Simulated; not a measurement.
# Carrier properties of TlBr under load (space group R-3m)

Data:

```xyz
2
Lattice="3.9887 -0.0958 -0.0958 -0.0958 3.9887 -0.0958 -0.0958 -0.0958 3.9887" Properties=species:S:1:pos:R:3 pbc="T T T"
Tl     0.0000     0.0000     0.0000
Br     1.8985     1.8985     1.8985
```

Calculation: r2SCAN+D4 with spin-orbit coupling, rigid bands (plane waves, PAW). Condition of this run: uniaxial stress along [111] of 2 GPa (compression positive) (the target of the relaxation). Cell: cell and atoms relaxed with r2SCAN+d4, then loaded as said.

```
Property                                           Result
--------------------------------------------  -----------
band gap                                          1.52 eV
electron conductivity mass (300 K, dilute)        0.33 mₑ
hole conductivity mass (300 K, dilute)            0.43 mₑ
effective density of states N_c (300 K)       4.6e18 cm⁻³
effective density of states N_v (300 K)       2.4e19 cm⁻³
density-of-states mass, electrons                 0.32 mₑ
density-of-states mass, holes                     0.97 mₑ
Seebeck coefficient, n-type 1e19 cm⁻³, 300 K    -162 μV/K
Seebeck coefficient, p-type 1e19 cm⁻³, 300 K     293 μV/K
```

Rigid bands; masses and Seebeck coefficients take one relaxation time τ for all states and one kind of carrier; polarons and phonon drag are left out. Geometry: cell and atoms relaxed with r2SCAN+D4.
